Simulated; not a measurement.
Effect of uniaxial strain ε_xx = −3.81 % on BeS

Take BeS in the zinc blende structure (space group F-43m, No. 216; a = 4.838 Å) as the base. Axes: x, y, z lie along the cube axes.

One thing is altered: uniaxial strain ε_xx = −3.81 %, all other strain components held at zero, atoms relaxed at fixed cell.

Level of theory: PBEsol (PAW; 420 eV plane waves; without spin-orbit coupling). Γ-centred 12×12×12 mesh, Fermi–Dirac width 0.05 eV.

The volume per atom shrinks by 0.54 Å³, from 14.15 Å³ to 13.61 Å³ and the energy rises by 11 meV/atom. The pressure (mean of the normal stresses, compression positive) goes from zero to 4.04 GPa and the band gap decreases by 0.43 eV (2.91 eV → 2.48 eV). The gap character is indirect, Γ → M and the smallest direct gap falls by 0.14 eV to 5.40 eV. The electron mass changes from 0.80 mₑ along k, 0.28 mₑ across (at X) to 0.73 mₑ along k, 0.29 mₑ across (at X) and the hole mass comes out as 0.34 mₑ along x, 0.50 mₑ across (at Γ). The valence-band top at Γ (three highest levels, from the VBM) becomes 0.00, -0.20, -0.20 eV (base: 0.00, 0.00, 0.00 eV) and the stress (xx, yy, zz, yz, xz, xy; compression positive) comes out as (6.37, 2.88, 2.88, 0.00, 0.00, 0.00) GPa.

Effective masses come from finite differences of ±0.01 Å⁻¹. Along k means along the line from Γ to the band edge. No phonon test of stability was made. k-point labels follow each cell's own Brillouin zone.
